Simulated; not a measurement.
Consider KMgF$_{3}$ in the cubic perovskite structure (space group Pm-3m, No. 221).

```yaml
crystal:
  lattice:
    - [3.99133, 0.00000, 0.00000]
    - [0.00000, 3.99133, 0.00000]
    - [0.00000, 0.00000, 3.99133]
  atoms:
    - { symbol: K, position: [0.00000, 0.00000, 0.00000] }
    - { symbol: Mg, position: [0.50000, 0.50000, 0.50000] }
    - { symbol: F, position: [0.50000, 0.00000, 0.50000] }
    - { symbol: F, position: [0.00000, 0.50000, 0.50000] }
    - { symbol: F, position: [0.50000, 0.50000, 0.00000] }
```

Cartesian axes are those of the cell as printed.

All numbers come from PBEsol/PAW, without spin-orbit coupling.

One thing is altered: the cell is compressed by 0.60 % along z with no lateral relaxation, atoms relaxed at fixed cell.

Question: Predict the stress tensor and what it implies for the stiffness.

Answer: Stress of the strained cell less that of the base (GPa, compression positive):
```
   0.24    0.00    0.00
   0.00    0.24    0.00
   0.00    0.00    0.85
```

Then −Δσ_ii/ε with ε = -0.0060 gives relaxed-ion elastic constants: C33 ≈ 142 GPa.

Whether these cells are dynamically stable was not tested.
